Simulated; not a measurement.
Functionals compared on F on the 1x1 (110) surface of zinc-blende GaAs (cut with top plane As + Ga), one in a 2x1 cell, started at the site 'top Ga', in the program (plane waves, PAW). The structure was relaxed with PBE; the other rows are single points on it, each with its references at the same level. Cutoff 420 eV (500 eV for r2SCAN). The points keep PBE's geometry, so the relaxation of a polaron and the settling of charge on one site are left out. HSE06 used the coarser mesh 2x3x1.

Set-up: 21 atoms, 8.6 Å thick at the start under the adsorbate (thin: gaps and levels are the slab's own); mesh 3x4x1; 0.01 eV smearing; dipole correction on; 8 atoms held, the rest relaxed; held to the start's symmetry, so lower structures may exist; spin-polarised, ending with about 0.8 μB a cell, a value that depends on the mesh; orders that need a larger cell were not tried, no spin-orbit, no U, no dispersion correction. The slab shows no gap on its mesh. These notes are the PBE run's. r2SCAN: The program's check for a lower electronic state was not made. HSE06: The program's check for a lower electronic state was not made. Adsorption energies are against ½ F2(g). A negative adsorption energy means that the adsorbate is more stable on the surface than in its reference.

| functional | adsorption energy (eV) |
|---|---|
| PBE | -2.60 |
| RPBE | … |
| r2SCAN | -2.73 |
| HSE06 | -2.47 |

Q: What belongs in the gaps?

A: 
- RPBE, adsorption energy (eV): -2.51

The program is an electronic-structure code.
